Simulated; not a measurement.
Unnamed-code run on SnO (P4mm, 4 atoms in the cell): self-consistent single point.

Level of theory: PBEsol, PAW files made with PBE (plane waves; the unnamed code).

The change in words: 1 x 1 x 1 supercell, one Sn atom moved by 0.02 angstrom along z. Reference geometry:
```
SnO
1.0
    3.78100     0.00000     0.00000
    0.00000     3.78100     0.00000
    0.00000     0.00000     4.81580
Sn O
2 2
Direct
  0.50000   0.00000   0.76200
  0.00000   0.50000   0.23800
  0.50000   0.50000   0.00000
  0.00000   0.00000   0.00000
```

Reference input (self-consistent single point, DFT, PBEsol, plane waves, PAW files made with PBE): basis.ecutwfc = 420 eV; kpoints.mp_grid.grid = 7 7 5; hamiltonian.xc = pbesol; hamiltonian.pseudopotentials = {kind: paw} (the program's default PAW files); scf.occupations.method = fermi_dirac; scf.occupations.width = 0.02 eV. This run's input differs from it in these lines:

```diff
@@ -8,3 +8,3 @@
     - { symbol: Sn, position: [0.500000, 0.000000, 0.762000] }
-    - { symbol: Sn, position: [0.000000, 0.500000, 0.238000] }
+    - { symbol: Sn, position: [0.000000, 0.500000, 0.242153] }
     - { symbol: O, position: [0.500000, 0.500000, 0.000000] }
```

Output (repeated stretches shortened):

```
SCF iter   1: F=—  HF=-13022.194888 eV  |F-HF|=—  |Δ(HF+E_count)|=         —  Δρ=5.27e-2  dr2=2.51e0  ethr=3.10e-3  ⟨swp⟩=6.0  Hψ=3416  notcnv=0
all-band conjugate gradients solve this SCF's bands
preconditioner: auto → Resta (q_TF=auto, 2.492 Å⁻¹)
SCF iter   2: F=—  HF=-13021.657893 eV  |F-HF|=—  |Δ(HF+E_count)|=   5.37e-1  Δρ=2.12e-2  dr2=4.46e-1  ethr=3.10e-3  ⟨swp⟩=3.6  Hψ=1740  notcnv=0
   [... lines left out ...]
SCF iter   5: F=—  HF=-13021.571466 eV  |F-HF|=—  |Δ(HF+E_count)|=   1.25e-4  Δρ=4.45e-4  dr2=1.50e-4  ethr=5.82e-6  ⟨swp⟩=2.0  Hψ=1045  notcnv=0
SCF iter   6: F=—  HF=-13021.571599 eV  |F-HF|=—  |Δ(HF+E_count)|=   1.33e-4  Δρ=9.94e-5  dr2=6.65e-6  ethr=3.74e-7  ⟨swp⟩=2.0  Hψ=960  notcnv=0
SCF iter   7: F=—  HF=-13021.571602 eV  |F-HF|=—  |Δ(HF+E_count)|=   3.06e-6  Δρ=3.50e-5  dr2=8.61e-7  ethr=1.66e-8  ⟨swp⟩=2.5  Hψ=1244  notcnv=0
SCF iter   8: F=-13021.571602 eV  HF=-13021.571602 eV  |F-HF|=9.55e-9  |Δ(HF+E_count)|=   2.45e-8  Δρ=6.67e-6  dr2=2.71e-8  ethr=2.50e-10  ⟨swp⟩=4.0  Hψ=3500  notcnv=0
SCF 1 converged in 8 iterations: F = -13021.571602 eV  dr2 = 2.71e-8
Free energy (F): -13021.571602 eV
Internal energy: -13021.571423 eV  (E = F + TS)
E sigma→0 (E₀):  -13021.571512 eV
Entropy (-TS):   -0.000179 eV (-0.045 meV/atom)
Fermi energy:    10.247686 eV
--- Forces (eV/Å), atoms counted from 1 ---
  atom   1  Sn     0.00000000     0.00000000    -0.16801764
  atom   2  Sn    -0.00000000     0.00000000     0.02523290
  atom   3  O     -0.00000000     0.00000000     0.07139813
  atom   4  O      0.00000000     0.00000000     0.07139813
--- Stress (GPa, compression-positive) ---
        1.354037       0.000000       0.000000
        0.000000       1.354037       0.000000
        0.000000       0.000000       0.141024
  P = ⅓ Tr σ = 0.9497 GPa (9.497 kbar)
  The stress holds the Pulay correction. Without it, at fixed plane waves, as pw.x and ABINIT print it: P = 0.7274 GPa
```

The run converged in 8 iterations. Against the reference run the free energy stays essentially unchanged (within 1 meV/atom), the pressure goes from 1.61 to 0.95 GPa, the largest force goes from 0.290 to 0.168 eV/Å and the gap on the mesh goes from 0.182 to 0.114 eV. The 7 × 7 × 5 mesh misses the M point, where SnO's conduction band has its minimum, so both gaps are upper bounds: the true ones are smaller and may be closed.

The starting cell has typed, rounded lattice constants, without a prior relaxation at this level. Its lattice was rescaled by up to half a per cent. For this run, on top of that: 1 x 1 x 1 supercell, one Sn atom moved by 0.02 angstrom along z. The unnamed code's pressure includes its estimate of the finite-basis (Pulay) stress.

Keys are those of the unnamed code.
